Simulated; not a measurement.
The reference is Ge in the diamond structure (space group Fd-3m, No. 227; a = 5.762 Å). Axes: x, y, z lie along the cube axes.

The values are results of DFT with PBE, PAW potentials and a 420 eV plane-wave cutoff, without spin-orbit coupling, not measurements.

For the base:

```
Item                             Value
-----------------------------  -------
Shortest interatomic distance  2.495 Å
Band gap                          zero
```

Perturbation: a free-standing slab of 3 layers (6 atoms, 2 a layer) is cut normal to [110], with 15 Å of vacuum and the in-plane cell held at bulk.

Problem. What does the calculation give for the excess energy per area of both faces after the change?

Solution. The excess energy per area of both faces (slab less bulk energy over the cell's area: twice a surface energy) amounts to 2.08 J/m² (uncertain by up to 0.04 J/m²).

Problem. What happens to the shortest interatomic distance?

Solution. The shortest interatomic distance falls by 0.0404 Å (2.495 Å → 2.454 Å).

Problem. How does this affect the change of the spacing d12 from its bulk value of 2.037 Å?

Solution. The change of the spacing d12 from its bulk value of 2.037 Å amounts to -2.2 %.

Problem. What happens to the band gap?

Solution. The band gap stays zero.

The excess energy carries the mismatch between the slab's and the bulk's meshes. No phonon test of stability was made. The zero or small gap of Ge can change with the level of theory.
